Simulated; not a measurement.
## What 6 layers does to Ge

Start from Ge in the diamond structure (space group Fd-3m, No. 227; a = 5.676 Å). Axes: x, y, z lie along the cube axes.

Perturbation: a free-standing slab of 6 layers (12 atoms, 2 a layer) is cut normal to [110], with 15 Å of vacuum and the in-plane cell held at bulk. The atoms were relaxed from the ideal cut and kept its symmetry (Pmna), so the two atoms of each surface layer stay at equal height: buckling and reconstruction, which can lower the energy and change the surface bands, were not tried.

Computed with plane-wave PAW DFT at the PBEsol level (unnamed code 420 eV), scalar-relativistic without spin-orbit coupling. k-mesh 12×8×1 (Γ-centred); smearing 0.05 eV (Fermi–Dirac), for the changed cell.

The shortest interatomic distance falls by 0.019 Å, from 2.458 Å to 2.439 Å and the band gap stays zero. The excess energy per area of both faces (slab less bulk energy over the cell's area: twice a surface energy) comes out as 2.8 J/m² (uncertain by up to 0.08 J/m²) and the thickness between the outermost nuclei amounts to 10.12 Å. The change of the spacing d12 from its bulk value of 2.007 Å comes out as -0.2 % and the change of the spacing d23 from its bulk value of 2.007 Å comes out as +1.6 %.

Cost of the whole job for the changed cell (relaxation, final SCF and bands): very roughly 5 core-minutes.

Slab and bulk use different k-meshes, which limits the precision of the excess energy. Whether these cells are dynamically stable was not tested. Real bulk Ge is a semiconductor; its zero gap here is a failure of PBEsol.
